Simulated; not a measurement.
A structure of La 2H with hex-I1-pair stacking, 12 layers (in a parent form that need not be the stable one) off equilibrium:

```yaml
crystal:
  lattice:
    - [3.78232, 0.00000, 0.00000]
    - [-1.89116, 3.27559, 0.00000]
    - [0.00000, 0.00000, 36.59796]
  atoms:
    - { symbol: La, position: [0.00000, 0.00000, 0.00000] }
    - { symbol: La, position: [0.33333, 0.66667, 0.08333] }
    - { symbol: La, position: [0.00000, 0.00000, 0.16667] }
    - { symbol: La, position: [0.33333, 0.66667, 0.25000] }
    - { symbol: La, position: [0.00000, 0.00000, 0.33333] }
    - { symbol: La, position: [0.33333, 0.66667, 0.41667] }
    - { symbol: La, position: [0.00000, 0.00000, 0.50000] }
    - { symbol: La, position: [0.66667, 0.33333, 0.58333] }
    - { symbol: La, position: [0.00000, 0.00000, 0.66667] }
    - { symbol: La, position: [0.66667, 0.33333, 0.75000] }
    - { symbol: La, position: [0.00000, 0.00000, 0.83333] }
    - { symbol: La, position: [0.66667, 0.33333, 0.91667] }
```

All values below come from PBE (plane waves to 420 eV, PAW). Scalar-relativistic, without spin–orbit coupling. Its k-point mesh 27×27×4, Fermi–Dirac width 0.1 eV.

### Question
What forces act on the atoms (eV/Å, in the order given), and what is the pressure?

### Answer
| atom | Fx | Fy | Fz |
|---|---|---|---|
| La1 | 0.000 | 0.000 | 0.000 |
| La2 | 0.000 | 0.000 | -0.055 |
| La3 | 0.000 | 0.000 | -0.008 |
| La4 | 0.000 | 0.000 | 0.000 |
| La5 | 0.000 | 0.000 | 0.008 |
| La6 | 0.000 | 0.000 | 0.055 |
| La7 | 0.000 | 0.000 | 0.000 |
| La8 | 0.000 | 0.000 | -0.055 |
| La9 | 0.000 | 0.000 | -0.008 |
| La10 | 0.000 | 0.000 | 0.000 |
| La11 | 0.000 | 0.000 | 0.008 |
| La12 | 0.000 | 0.000 | 0.055 |

Pressure: -0.09 GPa.
